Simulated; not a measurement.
The parent structure is CdSe in the zinc blende structure (space group F-43m, No. 216).

```yaml
crystal:
  lattice:
    - [0.00000, 3.04079, 3.04079]
    - [3.04079, 0.00000, 3.04079]
    - [3.04079, 3.04079, 0.00000]
  atoms:
    - { symbol: Cd, position: [0.00000, 0.00000, 0.00000] }
    - { symbol: Se, position: [0.25000, 0.25000, 0.25000] }
```

Cartesian axes are those of the cell as printed.

The values are results of PBEsol (PAW; 420 eV plane waves; no spin-orbit coupling), not measurements.

For the base:

The electron mass is 0.049 mₑ (at Γ). The band gap is 0.48 eV.

The change: the cell is compressed by 2.50 % along z with no lateral relaxation; the atoms relax in the strained cell.

**Question.** What happens to the electron mass and band gap?

**Answer.** The electron mass goes from 0.049 mₑ (at Γ) to 0.049 mₑ along z, 0.054 mₑ across (at Γ); the band gap stays 0.48 eV.

Effective masses come from finite differences of ±0.01 Å⁻¹. No phonon test of stability was made.
